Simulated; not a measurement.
Pt on monolayer 1H MoS2, one in a 3x3 cell, energies for each (79.0 Å²). Energies are against an atom of fcc Pt, without zero-point or thermal terms; each row is named by its start.

Host crystal: monolayer 1H MoS2, with a band gap (PBE, scalar-relativistic without spin-orbit coupling).

All values below come from PBE (plane waves to 420 eV, PAW).

Set-up: 28 atoms; mesh 2x2x1; 0.01 eV smearing; dipole correction on; 1 atoms held, the rest relaxed; each run with such symmetry as its start has; spin-polarised, no spin-orbit, no U, no dispersion correction.

A negative adsorption energy means that the adsorbate is more stable on the surface than in its reference. Starts that drift may end in the same place. Heights count from the host atoms within 0.3 Å of the top one.

```tsv
starting site	E_ads (eV)	height (Å)	nearest host atom (Å)	bonded to	change of the vacuum step (eV)	lateral drift (Å)	moment (μB)
top S	3.12	2.05	S 2.08	S	-0.39	0.0	0.0
over Mo at depth 1.6 Å	2.70	1.21	S 2.30	Mo + 3 S	-0.36	0.0	0.0
hollow S-S-S	3.28	1.47	S 2.35	3 S	-0.26	0.0	0.0
bridge S-S (span 3.2 Å)	2.70	1.21	S 2.30	Mo + 3 S	-0.36	0.9	0.0
```
